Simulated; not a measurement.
Band offset of AlP/GaP (001) on Si by the potential line-up, from a (001) superlattice of 6 double layers of AlP and 6 of GaP (both in the zinc blende type), in-plane lattice that of Si; the cell holds Al6P12Ga6. Offsets are the edge of GaP less that of AlP.

Methods: PBE (plane waves to 420 eV, PAW); HSE06 (plane waves to 420 eV, PAW); HSE06 with spin-orbit coupling (plane waves to 420 eV, PAW). Geometries and values that name no level are of the first. Values not marked SOC have no spin–orbit coupling; PBE gaps are too small against experiment. Its k-point mesh 6×6×1, Fermi–Dirac width 0.01 eV. HSE06 ran on meshes of its own (4×4×1, 5×5×4, 4×4×3); its edges and gaps are taken over the mesh and over extra points off it, mostly where PBE has its edges.

```csv
quantity (eV),AlP,GaP
valence edge over the bulk's mean potential (HSE06),2.256,3.011
conduction edge over the same (HSE06),4.520,5.258
```

In the superlattice the mean electrostatic potential energy in GaP lies -0.222 eV against that in AlP (PBE).

Question: Work out the offsets and the type of alignment.

Answer: Valence: 3.011 − (2.256) + (-0.222) = +0.53 eV. Conduction: 5.258 − (4.520) + (-0.222) = +0.52 eV. The junction is type II (staggered).
